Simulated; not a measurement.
The parent structure is PtS₂ in the CdI2 type structure (space group P-3m1, No. 164; a = 3.560 Å, c = 4.382 Å; layered; relaxed with 0.1 eV smearing). Axes: x lies along a and z along c of the hexagonal cell.

All numbers come from PBEsol-D3(BJ), PAW, 420 eV (scalar-relativistic without spin-orbit coupling). This level pulls the layers of PtS₂ much too close together: c comes out far shorter than measured, and the response to strain below is that of these overbound layers.

Before the change:

- Shortest interatomic distance = 2.374 Å

Modification: biaxial strain +2.00 %, plane normal [001], relaxed out of plane (Cartesian); in-plane vectors clamped, the third vector and the atoms free.

Q: How does this affect the in-plane stress, out-of-plane strain and shortest interatomic distance?

A: The mean in-plane stress (compression positive) is -5.5 GPa; the out-of-plane strain is -2.15 %; the shortest interatomic distance grows by 0.017 Å (2.374 Å → 2.391 Å).

No phonon test of stability was made. The final runs are not spin-polarised.
